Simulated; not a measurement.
**NaF, response to strain**

Start from NaF in the rock salt structure (space group Fm-3m, No. 225).

```yaml
crystal:
  lattice:
    - [0.00000, 2.35059, 2.35059]
    - [2.35059, 0.00000, 2.35059]
    - [2.35059, 2.35059, 0.00000]
  atoms:
    - { symbol: Na, position: [0.00000, 0.00000, 0.00000] }
    - { symbol: F, position: [0.50000, 0.50000, 0.50000] }
```

Cartesian axes are those of the cell as printed.

Strains are applied to the cell and any free atomic positions relax.

Level of theory: DFT with PBE, PAW potentials and a 420 eV plane-wave cutoff, no spin-orbit coupling.

Notes on the quantities. energy relative to the base: free energy F.

| variant | band gap | electron mass | energy relative to the base | volume per atom |
|---|---|---|---|---|
| base | 6.09 eV | 0.56 mₑ (at Γ) | 0 meV/atom | 12.99 Å³ |
| uniaxial strain ε_zz = −2.50 % | 6.22 eV | 0.56 mₑ (at Γ) | +2.6 meV/atom | 12.66 Å³ |
| uniaxial strain ε_zz = −2.00 % | 6.19 eV | 0.56 mₑ (at Γ) | +1.6 meV/atom | 12.73 Å³ |
| uniaxial strain ε_zz = −1.50 % | 6.16 eV | 0.56 mₑ (at Γ) | +0.9 meV/atom | 12.79 Å³ |
| uniaxial strain ε_zz = −1.00 % | 6.14 eV | 0.56 mₑ (at Γ) | +0.4 meV/atom | 12.86 Å³ |
| uniaxial strain ε_zz = −0.50 % | 6.11 eV | 0.56 mₑ (at Γ) | +0.1 meV/atom | 12.92 Å³ |
| uniaxial strain ε_zz = +0.50 % | 6.06 eV | 0.57 mₑ (at Γ) | +0.1 meV/atom | 13.05 Å³ |
| uniaxial strain ε_zz = +1.50 % | 6.01 eV | 0.57 mₑ (at Γ) | +0.8 meV/atom | 13.18 Å³ |
| uniaxial strain ε_zz = +2.50 % | 5.96 eV | 0.57 mₑ (at Γ) | +2.0 meV/atom | 13.31 Å³ |
| uniaxial strain ε_zz = +3.00 % | 5.93 eV | 0.57 mₑ (at Γ) | +2.9 meV/atom | 13.38 Å³ |

Masses are band curvatures over ±0.01 Å⁻¹ around the edge. Whether these cells are dynamically stable was not tested.
